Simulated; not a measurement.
Results of LDA (plane waves, PAW) for CrCl₂ (Pnnm, No. 58).

Settings: plane-wave cutoff 520 eV, 10×6×6 k mesh (along the axes of the cell as run), Fermi–Dirac smearing 0.01 eV, spin-polarised with parallel moments, scalar-relativistic PAW data made under PBE.

Computed at the level's own relaxed cell.

Problem. Give the computed volume per atom, bulk modulus B0 and magnetic moment (largest site, within a sphere).

Solution. 
- volume per atom: 19.67 Å³/atom
- bulk modulus B0: 43.2 GPa
- magnetic moment (largest site, within a sphere): 3.34 μB

Measured, for comparison: equilibrium volume per atom 23.00 Å³/atom (temperature not stated, no zero-point or thermal correction, from a published cell, temperature and pressure not stated; literature value). Computed less measured: equilibrium volume per atom -14.5 %. For the largest miss, another phase or state or a fault of the measured value is possible beside the level's own.

Note: the magnetic order was assumed, not searched for or taken from measurement; the volume lies 14 % below that of the published cell; functionals without U or exact exchange can leave correlated insulators metallic, so the missing gap need not be real.

Moments are spin moments.

Computed values are for the static lattice.

It cost around 30 core-minutes (rough) of CPU time.

The program is a code for electronic structure.
